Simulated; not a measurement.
Consider GaSb in the zinc blende structure (space group F-43m, No. 216).

```yaml
crystal:
  lattice:
    - [0.00000, 3.10671, 3.10671]
    - [3.10671, 0.00000, 3.10671]
    - [3.10671, 3.10671, 0.00000]
  atoms:
    - { symbol: Ga, position: [0.00000, 0.00000, 0.00000] }
    - { symbol: Sb, position: [0.25000, 0.25000, 0.25000] }
```

All numbers come from an electronic-structure code, PBE, PAW, cutoff 420 eV, scalar-relativistic without spin-orbit coupling.

Base values:

| Property | Result |
|---|---|
| Pressure | 0.0 GPa |

It is then changed as follows: an isotropic linear strain of −1.50 %, atoms relaxed at fixed cell.

Task: How does this affect the pressure and valley order?

Result: The pressure goes from zero to 2.3 GPa; the valley order (the lowest conduction-band minima on the path, energy above the VBM, named in the base's zone) comes out as Γ 0.03 eV; L along ⟨111⟩ 0.41 eV; a point along ⟨100⟩, about 0.9 Å⁻¹ from Γ 0.88 eV. In the base, PBE gives no gap: the s-like level at Γ lies below the threefold p-like level. The compression lifts it back above. PBE strongly underestimates the gap of GaSb, so the small energy at Γ is no estimate of the real one.

Spin-orbit coupling, missing from the scalar runs, can matter with Sb. Whether these cells are dynamically stable was not tested. All final runs are without spin polarisation. The 0.03 eV at Γ is less than the width of the smearing, 0.05 eV.
